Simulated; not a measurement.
Band offset of AlN/ZnO (10-10) on ZnO by the potential line-up, from a (10-10) superlattice of 4 layers of AlN and 4 of ZnO (both in the wurtzite type), in-plane lattice that of ZnO strained by -2 %; the cell holds Al8N8Zn8O8. Offsets are the edge of ZnO less that of AlN.

Levels used, each named beside its values: PBE (plane waves to 420 eV, PAW); HSE06 (plane waves to 420 eV, PAW); HSE06 with spin-orbit coupling (plane waves to 420 eV, PAW). Geometries and values that name no level are of the first. Values not marked SOC have no spin–orbit coupling; PBE gaps are too small against experiment. Its k-point mesh 7×5×1, Fermi–Dirac width 0.01 eV. HSE06 ran on meshes of its own (5×3×1, 6×4×4, 5×3×3); its edges and gaps are taken over the mesh and over extra points off it, mostly where PBE has its edges.

```
quantity (eV)                                          AlN    ZnO
---------------------------------------------------  -----  -----
valence edge over the bulk's mean potential (HSE06)  2.426  2.041
conduction edge over the same (HSE06)                7.354  4.480
```

In the superlattice the mean electrostatic potential energy in ZnO lies -0.063 eV against that in AlN (PBE).

Problem. Work out the offsets and the type of alignment.

Solution. Valence: 2.041 − (2.426) + (-0.063) = -0.45 eV. Conduction: 4.480 − (7.354) + (-0.063) = -2.94 eV. The junction is type II (staggered).
